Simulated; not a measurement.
A computed series for MgSe: response to strain

The parent structure is MgSe in the rock salt structure (space group Fm-3m, No. 225).

```xyz
2
Lattice="0.0000 2.7542 2.7542 2.7542 0.0000 2.7542 2.7542 2.7542 0.0000" Properties=species:S:1:pos:R:3 pbc="T T T"
Se     0.0000     0.0000     0.0000
Mg     2.7542     2.7542     2.7542
```

Cartesian axes are those of the cell as printed.

Strains are applied to the cell and any free atomic positions relax; under biaxial strain the out-of-plane vector relaxes too.

Level of theory: PBE (PAW; 420 eV plane waves; no spin-orbit coupling), earlier PAW set.

Notes on the quantities. energy relative to the base: free energy F.

```csv
change,volume per atom,energy relative to the base,band gap
base,20.89 Å³,0 meV/atom,1.77 eV
"biaxial strain +1.48 %, plane normal [001], relaxed out of plane",21.33 Å³,+3.4 meV/atom,1.64 eV
"biaxial strain +2.61 %, plane normal [001], relaxed out of plane",21.67 Å³,+10 meV/atom,1.55 eV
"biaxial strain +4.98 %, plane normal [001], relaxed out of plane",22.41 Å³,+34 meV/atom,1.41 eV
"biaxial strain −4.10 %, plane normal [111], relaxed out of plane",19.66 Å³,+32 meV/atom,1.59 eV
isotropic strain −1.32 %,20.07 Å³,+6.4 meV/atom,1.84 eV
isotropic strain +5.85 %,24.78 Å³,+102 meV/atom,1.44 eV
uniaxial strain ε_yy = +3.05 %,21.53 Å³,+6.1 meV/atom,1.59 eV
uniaxial strain ε_zz = +0.85 %,21.07 Å³,+0.5 meV/atom,1.72 eV
tensor shear ε_yz = −3.66 %,20.86 Å³,(withheld),(withheld)
```

What belongs in the blanks?


- tensor shear ε_yz = −3.66 %, energy relative to the base: +15 meV/atom
- tensor shear ε_yz = −3.66 %, band gap: 1.28 eV

Whether these cells are dynamically stable was not tested.
